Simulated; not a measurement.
The parent structure is BN in the zinc blende structure (space group F-43m, No. 216).

```
CELL_PARAMETERS angstrom
      0.00000     1.79027     1.79027
      1.79027     0.00000     1.79027
      1.79027     1.79027     0.00000
ATOMIC_POSITIONS crystal
  B  0.00000 0.00000 0.00000
  N  0.25000 0.25000 0.25000
```

All numbers come from an electronic-structure code, LDA, PAW, cutoff 420 eV, no spin-orbit coupling.

Base values:

Pressure: -0.01 GPa
Smallest direct gap: 8.83 eV
Electron mass: 0.90 mₑ along k, 0.30 mₑ across (at X)

Modification: every lattice vector is shortened by 1.50 %, atoms relaxed at fixed cell.

Q: What happens to the pressure, smallest direct gap, mean deformation potential of the indirect gap (Γ to X) ΔEg/Δln V, electron mass and energy relative to the base?

A: The pressure rises by 19.802 GPa, from -0.01 GPa to 19.80 GPa; the smallest direct gap grows by 0.21 eV (8.83 eV → 9.04 eV); the mean deformation potential of the indirect gap (Γ to X) ΔEg/Δln V amounts to -1.1 eV; the electron mass becomes 0.88 mₑ along k, 0.29 mₑ across (at X) (base: 0.90 mₑ along k, 0.30 mₑ across (at X)); the energy goes up by 15 meV/atom.

The cells carry an imposed strain or load. Effective masses come from finite differences of ±0.01 Å⁻¹. Along k means along the line from Γ to the band edge. No phonon test of stability was made.
